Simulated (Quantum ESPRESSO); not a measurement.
A user runs Quantum ESPRESSO on CoGa (P1, 2 atoms in the cell) and asks whether the run is sound. The aim is a self-consistent single point with DFT, revPBE, plane waves, PSlibrary PAW (PBE) pseudopotentials.

Cell that was meant: a = 2.8800 Å, b = 2.8800 Å, c = 2.8800 Å, α = 90.00°, β = 90.00°, γ = 90.00°.

Part of the input:

```fortran
   ibrav = 0
   nat = 2
   ntyp = 2
   ecutwfc = 35
   ecutrho = 210
   occupations = 'smearing'
   smearing = 'gauss'
   degauss = 0.0099958
```

Log, with long lists cut:

```
     file Ga.pbe-dn-kjpaw_psl.1.0.0.UPF: wavefunction(s)  4S renormalized
   [... lines left out ...]
         2        Co     tau(   2) = (   0.0056260  -0.0054740  -0.0077660  )

     number of k points=   260  Gaussian smearing, width (Ry)=  0.0100

     Number of k-points >= 100: set verbosity='high' to print them.

     Dense  grid:     8289 G-vectors     FFT dimensions: (  25,  25,  25)

     Smooth grid:     4553 G-vectors     FFT dimensions: (  24,  24,  24)

     Initial potential from superposition of free atoms

     starting charge      21.9969, renormalised to      22.0000
     Self-consistent Calculation

     iteration #  1     ecut=    35.00 Ry     beta= 0.70

     total energy              =    -440.08916812 Ry
     estimated scf accuracy    <       0.55728374 Ry

     iteration #  2     ecut=    35.00 Ry     beta= 0.70

     total energy              =    -439.53116439 Ry
     estimated scf accuracy    <       8.99740079 Ry

     iteration #  3     ecut=    35.00 Ry     beta= 0.70

     total energy              =    -440.50841404 Ry
     estimated scf accuracy    <       0.00697222 Ry

   [... 6 blocks of this kind left out ...]

     iteration # 10     ecut=    35.00 Ry     beta= 0.70

     total energy              =    -440.51847113 Ry
     estimated scf accuracy    <          5.2E-09 Ry

     iteration # 11     ecut=    35.00 Ry     beta= 0.70
     End of self-consistent calculation

     Number of k-points >= 100: set verbosity='high' to print the bands.

     the Fermi energy is    15.1284 ev

!    total energy              =    -440.51847113 Ry
     estimated scf accuracy    <          4.9E-11 Ry
     smearing contrib. (-TS)   =      -0.00113842 Ry
     internal energy E=F+TS    =    -440.51733271 Ry

     convergence has been achieved in  11 iterations

     Forces acting on atoms (cartesian axes, Ry/au):

     atom    1 type  1   force =     0.00969884   -0.00944063   -0.01332085
     atom    2 type  2   force =    -0.00969884    0.00944063    0.01332085

     Total force =     0.026857     Total SCF correction =     0.000005

          total   stress  (Ry/bohr**3)                   (kbar)     P=       39.40
   0.00026999  -0.00001679  -0.00002380           39.72       -2.47       -3.50
  -0.00001679   0.00027039   0.00002316           -2.47       39.78        3.41
  -0.00002380   0.00002316   0.00026312           -3.50        3.41       38.71

   JOB DONE.
```

Q: Is this run sound? If not, what is wrong?

A: The run is not sound. The fault is an energy in the wrong unit. A bare number is read in the key's own unit, and eV, Ry (13.6 eV) and Ha (27.2 eV) lie far apart, so the setting ends up far from the one that was meant. To fix it, convert the value to the unit that the key expects. The run converged in 11 iterations without an error; against the sound input the free energy goes up by 327 meV/atom, the pressure stays at 3.94 GPa and the largest force goes from 0.417 to 0.488 eV/Å.

The sound input it was made from differs as follows (other fixes are possible):
```diff
-   ecutwfc = 35
-   ecutrho = 210
+   ecutwfc = 70
+   ecutrho = 420
```

With that input, the run converged in 12 iterations: free energy E − TS -5994.2136 eV; Fermi level (on the code's own zero) 14.90 eV; pressure 3.94 GPa; largest force (vector length) 0.417 eV/Å (DFT, revPBE, plane waves, PSlibrary PAW (PBE) pseudopotentials).

On the sound input: the starting cell has typed, rounded lattice constants, without a prior relaxation at this level. Its atoms were displaced at random from the sites of space group no. 221. Spin polarisation is off. With a pressure of about 4 GPa the cell is away from its equilibrium volume at this level.
